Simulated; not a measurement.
The reference is TiC in the rock salt structure (space group Fm-3m, No. 225; a = 4.3327 Å; relaxed with 0.1 eV smearing). Axes: x, y, z lie along the cube axes.

Computed with an electronic-structure code, PBE, PAW, cutoff 420 eV, scalar-relativistic without spin-orbit coupling, earlier PAW set.

For the base:

```
Property                        Result
-----------------------------  -------
Pressure                       0.0 GPa
Shortest interatomic distance  2.166 Å
```

It is then changed as follows: the cell is compressed by 0.93 % along x with no lateral relaxation; the atoms relax in the strained cell.

Question: How does this affect the pressure, shortest interatomic distance and energy relative to the base?

Answer: The pressure (mean of the normal stresses, compression positive) goes from zero to 2.4 GPa; the shortest interatomic distance drops by 0.020 Å, from 2.166 Å to 2.146 Å; the energy rises by 1.4 meV/atom.

No phonon test of stability was made. All final runs are without spin polarisation.
